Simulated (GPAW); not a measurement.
GPAW 25.7.0, DFT, PBE, plane waves, PAW datasets of gpaw-data 1.0.1: diamond, atoms displaced, 2 atoms. Basis and mesh were picked for this test and aren't claimed converged.

```yaml
cell: 2.52, 2.52, 2.52 Å; 60, 60, 60°
distance_to_the_nearest_atom: 1.48 to 1.48 Å
task: scf
mode.name: pw
mode.ecut: 500 eV
xc: PBE
k mesh: 10×10×10
kpts.gamma: true
occupations.name: fermi-dirac
occupations.width: 0.001 eV
convergence.density (electrons an electron): 1e-05
maxiter: 150
parallel.kpt: 4
parallel.band: 1
parallel.domain: 1
parallel.sl_auto: false
parallel.augment_grids: true
mixer.backend: pulay (default)
mixer.method: separate (default)
mixer.beta: 0.05 (default)
mixer.nmaxold: 5 (default)
mixer.weight: 50 (default)
convergence.eigenstates (eV² an electron): 4e-08 (default)
convergence.energy (eV an electron): 0.0005 (default)
k-points after symmetry (base settings): 504
bands (base settings): 8
electrons (base settings): 8
plane waves (base settings): 302
coarse grid (base settings): 14*14*14
symmetry operations (base settings): 1
```

It runs on a single node (AMD EPYC (Zen 5), 96 cores on 1 socket, no SMT, 12 L3 cache groups; 94 cores' worth of CPU time may be used).

Each time is the median wall time of two to five repeats, run one at a time on the otherwise empty machine; start-up is included. Processes are pinned to neighbouring cores unless said otherwise. The build: conda-forge: Open MPI, OpenMP, OpenBLAS, FFTW, ScaLAPACK, ELPA; another build can shift the numbers. Scratch files lie in a memory file system.

All on 4 ranks. Base settings, kept where nothing else is said: eigensolver.name = dav (default), eigensolver.niter = 2 (default) (eigensolver.blocksize, basis not set). The settings tried:
- eigensolver.niter = 1
- eigensolver.name = rmm-diis, eigensolver.niter = 3 (default), eigensolver.blocksize = 32
- eigensolver.name = rmm-diis, eigensolver.niter = 3 (default)
- eigensolver.name = rmm-diis, eigensolver.niter = 3 (default), eigensolver.blocksize = 1
- the base settings
- eigensolver.niter = 4
- basis = dzp
- eigensolver.name = rmm-diis, eigensolver.niter = 1
- eigensolver.niter = 3

Task: Name the extremes: fewest SCF iterations, shortest time, and any that don't converge.

Result: Fewest SCF iterations, with those close behind: eigensolver.niter = 3 (10); eigensolver.niter = 4 (11). Shortest time: eigensolver.niter = 1, 3.9 s. All converged.

```
setting                                                                                   SCF iterations  wall time
----------------------------------------------------------------------------------------  --------------  ---------
eigensolver.niter = 1                                                                                 16      3.9 s
eigensolver.name = rmm-diis, eigensolver.niter = 3 (default), eigensolver.blocksize = 32              12      4.3 s
eigensolver.name = rmm-diis, eigensolver.niter = 3 (default)                                          12      4.3 s
eigensolver.niter = 3                                                                                 10      4.7 s
basis = dzp                                                                                           14      5.0 s
eigensolver.niter = 4                                                                                 11      5.7 s
eigensolver.name = rmm-diis, eigensolver.niter = 1                                                    32      6.0 s
the base settings                                                                                     22      6.1 s
eigensolver.name = rmm-diis, eigensolver.niter = 3 (default), eigensolver.blocksize = 1               12      6.1 s
```
